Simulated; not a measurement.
We look at the formation energy of CoC16 (Cm) from the elements. Reaction: Co (hcp) + 16 C (graphite) → CoC16 (Cm). Negative: the products are lower in energy. The value is per atom of the solid.

CoC16 (Cm), 17 atoms in the cell; this is a structure built by hand that this text hasn't matched to a measured one; spin state with PBE: net moment 1.2 μB a cell, k-point mesh 8×8×5 on the run's own vectors.
```yaml
crystal:
  lattice:
    - [-4.29169, 2.47717, -0.01266]
    - [-4.29169, -2.47717, -0.01266]
    - [-1.40958, 0.00000, 6.81761]
  atoms:
    - { symbol: C, position: [0.99830, 0.99830, 0.00661] }
    - { symbol: C, position: [0.16372, 0.16372, 0.00782] }
    - { symbol: C, position: [0.91559, 0.91559, 0.51911] }
    - { symbol: C, position: [0.08138, 0.08138, 0.51783] }
    - { symbol: C, position: [0.99784, 0.49604, 0.00852] }
    - { symbol: C, position: [0.16538, 0.66356, 0.00720] }
    - { symbol: C, position: [0.91576, 0.41392, 0.51704] }
    - { symbol: C, position: [0.08288, 0.58103, 0.51823] }
    - { symbol: C, position: [0.49604, 0.99784, 0.00852] }
    - { symbol: C, position: [0.66356, 0.16538, 0.00720] }
    - { symbol: C, position: [0.41392, 0.91576, 0.51704] }
    - { symbol: C, position: [0.58103, 0.08288, 0.51823] }
    - { symbol: C, position: [0.49698, 0.49698, 0.00755] }
    - { symbol: C, position: [0.66313, 0.66313, 0.00875] }
    - { symbol: C, position: [0.41462, 0.41462, 0.51768] }
    - { symbol: C, position: [0.58121, 0.58121, 0.51642] }
    - { symbol: Co, position: [0.77577, 0.77577, 0.26271] }
```

Co (hcp, P6₃/mmc), 2 atoms in the cell; spin state with PBE: parallel moments, net moment 3.2 μB a cell, k-point mesh 30×30×16 on the run's own vectors. Conventional cell: a = b = 2.4691 Å, c = 3.9960 Å, α = β = 90.00°, γ = 120.00°.

C (graphite, P6₃/mmc), 4 atoms in the cell, k-point mesh 18×18×6 on the run's own vectors. Conventional cell: a = 2.4650 Å, b = 2.4650 Å, c = 6.7419 Å, α = 90.00°, β = 90.00°, γ = 120.00°.

Computed with an electronic-structure code (plane waves, PAW), the program's default PAW set, cutoff 420 eV, 500 eV for r2SCAN. The structures are at rest with PBE+D3(BJ); other levels are single points on them. Neutral cells; Fermi-Dirac smearing of at most 0.10 eV in the solids, energies taken to zero width. The lattices are those relaxed with PBE+D3(BJ), so at other levels the solids can be strained, which adds to the spread. Larger cells are relaxed on a coarser mesh till forces fall under 0.03 eV/Å, which some starts already meet. A dispersion term (D3(BJ), or D4 for r2SCAN) was computed beside these levels and is taken off wherever the name lacks it. Static lattices, no vibrational contributions. The structures are the rest points that the relaxations reached, not proven lowest. Spin states are those reached from the starting moments, not proven ground states. The state moves with the level: CoC16 (Cm) has a net moment of 1.4 μB with r2SCAN and 1.2 μB with PBE; Co (hcp) has a net moment of 3.5 μB with r2SCAN and 3.2 μB with PBE. Where moments are parallel, another order may lie lower.

**Question.** Estimate the value that PBE returns for this input.

**Answer.** 0.15 eV/atom, for Co (hcp) + 16 C (graphite) → CoC16 (Cm).

**Question.** List the value at the remaining levels and say how far they part.

**Answer.** 
```tsv
Level	value (eV/atom)	less PBE
PBE+D3(BJ)	0.17	0.02
r2SCAN	0.15	0.00
```

The levels shown span 0.02 eV/atom, from PBE (0.15) to PBE+D3(BJ) (0.17).

The program is a quantum-chemistry and plane-wave code.
